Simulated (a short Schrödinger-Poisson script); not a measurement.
From a short Schrödinger-Poisson script (our own, NumPy): 1D Poisson equation in equilibrium, electrons quantum, Hartree (BenDaniel-Duke, 12 states a valley, the channel's in-plane mass for all, wave functions ending at the dielectric), parabolic valleys, classical holes, full ionisation, no traps, pinning or gate leakage.

System: symmetric double-gate stack, ZrO2 on p-type GaAs, at 300 K.

From the gate side: 6.7 nm ZrO2; 3 nm GaAs, acceptors 9e15 cm⁻³; 6.7 nm ZrO2.

The device is made up for the run: typed textbook-type constants, with dimensions and the other settings drawn at random. ZrO2: permittivity 25, conduction-band edge (eV) 1.47, gap (eV) 5.7, electron mass (mₑ) 0.3. GaAs: permittivity 12.9, conduction-band edge (eV) 0, gap (eV) 1.424, Nv at 300 K (cm⁻³) 9e18.

Channel valleys (confinement mass, in-plane density-of-states mass, number): Γ 0.067, 0.067, 1. At the gates, both at one voltage, the conduction-band edge of layer 1 lies 2.07 eV − eVg above the Fermi level of the channel. Gaps are held at their typed values at every temperature. Mesh 0.03 nm at interfaces.

**Question.** Give the gate voltage at 1e11 electrons/cm² (V); the lowest subband against the Fermi level at Vg = 1.3 V (meV); the capacitance of both gates at Vg = 1.3 V (μF/cm²).

**Answer.** gate voltage at 1e11 electrons/cm² (V): 1.18; lowest subband against the Fermi level at Vg = 1.3 V (meV): -38.9; capacitance of both gates at Vg = 1.3 V (μF/cm²): 2.17.
